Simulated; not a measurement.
The program is run on TiBr3 (R-3, 8 atoms in the cell), and the run fails. The aim is a self-consistent single point with DFT, LDA (PW92), plane waves, default PAW files made with PBE.

Cell that was meant: a = 7.4899 Å, b = 7.4899 Å, c = 7.4899 Å, α = 51.84°, β = 51.84°, γ = 51.84°.

Part of the input:

Input:
```yaml
    - [-3.273815, 1.890138, 6.465893]
    - [0.000000, -3.780276, 6.465893]
  atoms:
    - { symbol: Ti, position_ang: [0.666581, 0.666580, 0.666582], spin: 1.0 }
    - { symbol: Ti, position_ang: [0.333422, 0.333418, 0.333420], spin: 1.0 }
    - { symbol: Br, position_ang: [0.923841, 0.278268, 0.568249] }
    - { symbol: Br, position_ang: [0.076159, 0.721728, 0.431747] }
    - { symbol: Br, position_ang: [0.568249, 0.923839, 0.278273] }
    - { symbol: Br, position_ang: [0.431747, 0.076159, 0.721729] }
    - { symbol: Br, position_ang: [0.278268, 0.568251, 0.923840] }
    - { symbol: Br, position_ang: [0.721729, 0.431751, 0.076155] }
basis:
  ecutwfc: 420.0 eV
kpoints:
```

The program printed (abridged):

```
SCF iter   1: F=—  HF=-10823.549682 eV  |F-HF|=—  |Δ(HF+E_count)|=         —  Δρ=7.62e-1 (↑7.17e-1 ↓7.62e-1)  dr2=5.32e3  dr2_m=1.56e0  M=0.000 μB ∫|m|=0.053 μB  β_m=0.30  ethr=3.10e-3  ⟨swp⟩=28.9  Hψ=15019  notcnv=0  defer=51
Mixer restart at iter 1: flushing history
all-band conjugate gradients solve this SCF's bands
preconditioner: auto → Resta (q_TF=auto, 2.200 Å⁻¹)
   [... lines left out ...]
SCF iter  29: F=—  HF=-9432.187302 eV  |F-HF|=—  |Δ(HF+E_count)|=   2.42e-8  S|Δr|=    0.00e0  Δρ=3.41e-6 (↑3.41e-6 ↓3.30e-6)  dr2=1.55e-8  dr2_m=1.88e-8  M=3.875 μB ∫|m|=3.882 μB  β_m=0.67  ethr=1.15e-10  ⟨swp⟩=6.3  Hψ=4706  notcnv=0
SCF iter  30: F=-9432.187302 eV  HF=-9432.187302 eV  |F-HF|=1.37e-9  |Δ(HF+E_count)|=   6.52e-9  S|Δr|=    0.00e0  Δρ=5.49e-7 (↑5.49e-7 ↓4.90e-7)  dr2=1.79e-9  dr2_m=2.27e-10  M=3.875 μB ∫|m|=3.882 μB  ethr=2.34e-11  ⟨swp⟩=5.4  Hψ=4372  notcnv=0
Error: refused after 30 iterations: one_centre_occupation = 5.04e0 (threshold 2.00e0); read on the Ti atom at site 1 (counted from 0), in its partial waves of l = 1. The loop had accepted its state. The figure is how many electrons the atom's PAW partial-wave expansion lays in one spin orbital inside its sphere. Of a state that the partial waves describe, at an atom whose sphere does not reach far into another's, it is at most what a level can hold: about one, and more with the corrected tetrahedra; the threshold leaves room over one. Most likely the run has filled a ghost state, a level that the dataset's projectors bind and the atom lacks (a dataset that is sound under one [...]
```

Task: Find the mistake and give the fix.

Result: The fault is this: fractional positions typed under position_ang. Numbers meant as fractions of the cell vectors were read as lengths, or the reverse, so the atoms sit in the wrong places. To fix it, make label and numbers agree, by changing either. The run ended without a result after 30 iterations.

An input that runs soundly differs in these lines (not the only fix; some lines may just follow from the change or write a value another way):
```diff
-    - { symbol: Ti, position_ang: [0.666581, 0.666580, 0.666582], spin: 1.0 }
-    - { symbol: Ti, position_ang: [0.333422, 0.333418, 0.333420], spin: 1.0 }
-    - { symbol: Br, position_ang: [0.923841, 0.278268, 0.568249] }
-    - { symbol: Br, position_ang: [0.076159, 0.721728, 0.431747] }
-    - { symbol: Br, position_ang: [0.568249, 0.923839, 0.278273] }
-    - { symbol: Br, position_ang: [0.431747, 0.076159, 0.721729] }
-    - { symbol: Br, position_ang: [0.278268, 0.568251, 0.923840] }
-    - { symbol: Br, position_ang: [0.721729, 0.431751, 0.076155] }
+    - { symbol: Ti, position_ang: [0.000000, -0.000000, 12.930105], spin: 1.0 }
+    - { symbol: Ti, position_ang: [0.000000, 0.000000, 6.467574], spin: 1.0 }
+    - { symbol: Br, position_ang: [2.113477, 0.124012, 11.446958] }
+    - { symbol: Br, position_ang: [-2.113477, -0.124012, 7.950721] }
+    - { symbol: Br, position_ang: [-1.164136, 1.768319, 11.446958] }
+    - { symbol: Br, position_ang: [1.164136, -1.768319, 7.950721] }
+    - { symbol: Br, position_ang: [-0.949341, -1.892331, 11.446958] }
+    - { symbol: Br, position_ang: [0.949341, 1.892331, 7.950721] }
```

With that input, the run converged in 14 iterations: free energy E − TS (on the zero of these files) -21073.0776 eV; Fermi level (on the code's own zero) 4.43 eV; pressure -3.56 GPa; largest force (vector length) 0.355 eV/Å; size of the cell's spin moment 2.00 μB (DFT, LDA (PW92), plane waves, default PAW files made with PBE).

On the sound input: the starting cell comes from a database of computed structures (which also holds hypothetical and non-ambient phases and stackings), without a prior relaxation at this level. The magnetic order is the one reached from the typed start; others were not searched systematically. With a pressure of about -4 GPa the cell is away from its equilibrium volume at this level. The program's pressure includes its estimate of the finite-basis (Pulay) stress.
